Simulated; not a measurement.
Substrate model: wurtzite AlN(10-10), 3x2 cell, 3 double layers, lowest double layer fixed; cell 9.3 x 10.0 Å; two cation sites carry OH and two anion sites H; about 6 Å thick over the host's atoms, 24 atoms held. Method: PBE-D3(BJ) (plane waves to 420 eV, PAW). k mesh 1 x 1 x 1. The slab states were run without spin polarisation. A thicker slab, a larger cell or a denser mesh can move such energies by a tenth of an eV or more. No zero-point or entropy terms are included. Each state was relaxed from one prepared geometry.

End state of this step: H2O attacks the fragment of B2H6 (once exchanged) and H2 forms. Atoms near the product:

```
atom     x (Å)  y (Å)   z (Å)
------  ------  -----  ------
Al(61)   6.230  4.890   7.312
O(72)    2.985  4.636   8.994
O(74)    6.299  4.597   9.025
H(75)    6.304  3.659   9.267
H(77)    6.253  7.081   8.231
B(a0)    2.211  4.438  10.048
B(a1)    0.364  4.312   9.835
H(a2)    1.225  3.390   9.930
H(a3)    0.879  5.424   9.938
H(a5)    5.443  5.518  10.947
H(a6)   -0.072  4.067   8.711
H(a7)   -0.441  4.126  10.695
O(b0)    2.587  4.453  11.367
H(b1)    5.220  5.846  11.596
H(b2)    3.526  4.706  11.437
```

Q: What energy does it take to move H2 into the gas, one a cell, with the surface relaxed behind it, and what are its closest contacts before it leaves?

A: 0.14 eV. Its closest contacts to the rest of the cell: H(b1)...H(b2) 2.05 Å, H(a5)...H(b2) 2.14 Å, H(a5)...O(74) 2.30 Å.
